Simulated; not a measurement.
Seebeck coefficient (μV/K, mean over directions) of p-type BP (F-43m) against carrier density, PBEsol with spin-orbit coupling, rigid bands run with an electronic-structure code. Computed gap 1.10 eV; densities at which minority carriers matter at this gap, or further valleys turn the trend, are left out. Conductivity mass 0.42 mₑ (harmonic mean over directions), N_v = 2.6e19 cm⁻³ at 300 K.

| hole density | 300 K | 500 K |
|---|---|---|
| 1e16 cm⁻³ | 918 | 988 |
| 1e17 cm⁻³ | 719 | 789 |
| 1e18 cm⁻³ | 521 | 591 |
| 3e18 cm⁻³ | 427 | 497 |
| 1e19 cm⁻³ | 326 | 394 |
| 3e19 cm⁻³ | 237 | ___ |
| 1e20 cm⁻³ | 148 | 204 |
| 3e20 cm⁻³ | ___ | 126 |
| 1e21 cm⁻³ | 38 | 62 |

Question: Fill in the missing entries.

Answer: 
- 3e19 cm⁻³, 500 K: 301
- 3e20 cm⁻³, 300 K: 82

Rigid bands with a gap fixed in temperature, one relaxation time for all states, no polarons or phonon drag, and whether or not such doping can be reached.
